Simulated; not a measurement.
**Worked example: self-consistent single point of AlN (P6_3mc, 4 atoms in the cell) in the unnamed code**

Method of the run: HSE06, default PAW files made with PBE (plane waves; the unnamed code).

Input as run:

Unnamed-code input:
```yaml
crystal:
  lattice:
    - [3.143607, 0.000000, 0.000000]
    - [-1.571804, 2.722443, 0.000000]
    - [0.000000, 0.000000, 5.041041]
  atoms:
    - { symbol: Al, position_ang: [1.571805, 0.907480, 2.516941] }
    - { symbol: Al, position_ang: [-0.000002, 1.814963, 5.037462] }
    - { symbol: N, position_ang: [1.571805, 0.907480, 4.439695] }
    - { symbol: N, position_ang: [-0.000002, 1.814963, 1.919175] }
basis:
  ecutwfc: 420.0
kpoints:
  mp_grid:
    grid: [10, 10, 5]
hamiltonian:
  xc: hse06
  pseudopotentials:
    kind: paw
scf:
  occupations:
    method: gaussian
    width: 0.01
output:
  forces: true
  eigenvalues: true
  stress: true
```

Output (repeated stretches shortened):

```
WARN the atoms were moved onto the symmetric positions of the space group found under crystal.symmetry.tolerance 1.0e-5 (fractional …
WARN output.stress: scf.convergence.dr2_threshold = 1e-7 eV (the SCF's general default) is looser than the 4e-10 eV advised for a printed stress (1e-10 eV for …
WARN output.stress: scf.exx.energy_threshold = 1e-6 eV is looser than the 4e-8 eV advised for a stress under a hybrid functional (1e-8 eV for each atom of the …
WARN dft: RAYON_NUM_THREADS=1 ignored (pool sized by the plan → 1); use --threads N
Pseudopotentials: kind: paw
Pseudopotential: Al, paw, valence charge 3
Pseudopotential: N, paw, valence charge 5
Crystal: 4 atoms, lattice volume = 43.143 Å³
Basis set: ecut = 420 eV, 845 PW (Γ), exchange–correlation on 48×48×72 points (8 copies of the dense FFT grid, shifted against one another)
Bands: 12, of which v1, the nominal top of the filled ones, is band 8 counted from 1 (7 counted from 0)
Symmetry: 12 space group operations
Space group: P63mc (ITA 186), of the structure as read, at distance tolerance 3.5e-5 Å
k-points: 42 of 500 (time reversal used)
PAW frozen core: Al, regenerated for the run's functional, and the local potential with it
PAW frozen core: N, regenerated for the run's functional, and the local potential with it
Initial density: superposition of atomic densities (neutral atoms: chi_scale 0, normalization atom), corrected by the library's trained network
Initial wavefunctions: pseudopotential atomic-orbital guess
Eigensolver: davidson
Functional: x = pbe(κ = 0.804, μ = 0.2195149727645171), c = pbe(β = 0.06672455060314922), warm-up for x = pbe(κ = 0.804, μ = 0.2195149727645171) + 0.25 (exact − pbe) at short range (hse, ω = 0.20786987370883472 Å⁻¹), c = pbe(β = [...]
   [... inner SCF lines left out ...]
SCF 1 stopped early in 2 iterations: F = -1848.496224 eV  dr2 = 2.83e-5
Functional: x = pbe(κ = 0.804, μ = 0.2195149727645171) + 0.25 (exact − pbe) at short range (hse, ω = 0.20786987370883472 Å⁻¹), c = pbe(β = 0.06672455060314922); HSE06 as pw.x's `hse` composes it (authors' and Libxc's form: `xc: wpbeh`)
Exchange kernel: α = 0.2500, screened, ω = 0.2079 Å⁻¹, Wigner–Seitz truncation, v(0) = 1046.9069 eV·Å³, q-mesh 10×10×5, nearest image of the exchange supercell L = 25.21 Å, pair-density grid 15×15×24, without the augmentation charges, whose exchange [...]
SCF 2 stopped early in 7 iterations: F = -1849.383771 eV  dr2 = 2.15e-7
hybrid outer 1: dexx = +5.847e-3 eV, tail = 6.62e-6 eV
Exchange kernel: α = 0.2500, screened, ω = 0.2079 Å⁻¹, Wigner–Seitz truncation, v(0) = 1046.9069 eV·Å³, q-mesh 10×10×5, nearest image of the exchange supercell L = 25.21 Å, pair-density grid 15×15×24, without the augmentation charges, whose exchange [...]
SCF 3 converged in 4 iterations: F = -1849.383758 eV  dr2 = 4.63e-10
hybrid outer 2: dexx = +7.130e-8 eV, tail = 2.30e-9 eV, Δε = 7.96e-4 eV (about 1.59e-5 eV left of the loop's levels), ΔF = 3.29e-4 eV/Å (tail 7.44e-5)
hybrid SCF converged: 2 outer / 11 inner (+2 warm-up), last move |dexx| = 7.13e-8 eV, tail = 2.30e-9 eV
Stability not checked (fock_operator)
Free energy (F): -1849.383758 eV
Frozen-core exchange: fock
Harris-Foulkes:  -1849.383758 eV  (|F-HF|=4.71e-11)
Internal energy: -1849.383758 eV  (E = F + TS)
E sigma→0 (E₀):  -1849.383758 eV
Fermi energy:    8.530394 eV
--- Per-component energies (eV) ---
  E_band       = 3.719796
  E_kinetic    = 317.148390
  E_local      = -453.136574  (includes V_loc(G=0)·N_el)
  E_nonlocal   = 107.795824
  E_hartree    = 157.930074
  E_xc         = -164.590000
  E_vxc        = -173.101961  (∫ρ·V_xc dr)
  E_exx        = -35.594347  (= α·E_x^exact, valence–valence)
  E_paw        = -1193.316272  (= ΣΔE_a)
  E_vpaw       = -39.657683  (= ΣTr[D̂ρ^β])
  E_aug_tail   = 0.000194  (compensation charges beyond the density's cutoff)
  E_ewald      = -585.487056
  E_core_change = -0.133989  (= ΣΔE_core)
  E_smearing   = -0.000000  (= −TS)
  E_closure    = -0.000001  (closes the sum)
  Σ components = -1849.383758   (vs F -1849.383758, Δ=0.00e0)
--- Forces (eV/Å), atoms counted from 1 ---
  atom   1  Al    -0.00000000     0.00000000     0.00077297
  atom   2  Al     0.00000000    -0.00000000     0.00077297
  atom   3  N     -0.00000000     0.00000000    -0.00081746
  atom   4  N      0.00000000    -0.00000000    -0.00081746
  max |Σ_I F_I| component: 8.90e-5 eV/Å
--- Stress (GPa, compression-positive) ---
       -7.735318       0.000000       0.000000
        0.000000      -7.735318       0.000000
        0.000000       0.000000      -7.673036
  P = ⅓ Tr σ = -7.7146 GPa (-77.146 kbar)
  The stress holds the Pulay correction. Without it, at fixed plane waves, as pw.x and ABINIT print it: P = -8.0972 GPa
--- Band table (eV; the first three rows and the last of 42) ---
  k-point 0: bands = ["-10.5529", "-8.3927", "-0.4146", "4.9841", "4.9841", "5.6862", "5.6862", "5.9013", "11.1594", "13.7649", "18.0706", "18.4442"]
  k-point 1: bands = ["-10.3968", "-8.6782", "0.1290", "5.0424", "5.0474", "5.0474", "5.6155", "5.6155", "11.8599", "13.8578", "17.7934", "18.4057"]
  k-point 2: bands = ["-9.9535", "-9.3131", "1.5129", "3.3017", "5.2168", "5.2168", "5.4339", "5.4339", "13.0844", "13.8350", "17.4827", "18.0443"]
  k-point 41: bands = ["-8.0738", "-7.9712", "0.7390", "0.7716", "1.8126", "2.4427", "4.7609", "5.0149", "13.8880", "14.5935", "15.5747", "15.5763"]
```

The run converged, with 13 iterations in all over 3 SCF loops.

The starting cell comes from a database of computed structures (which also holds hypothetical and non-ambient phases and stackings), without a prior relaxation at this level. Its lattice was rescaled by a random factor within 2.5 % of one. With a pressure of about -8 GPa the cell is away from its equilibrium volume at this level. The unnamed code's pressure includes its estimate of the finite-basis (Pulay) stress.

Cost on one core of a shared machine: roughly 60 s.
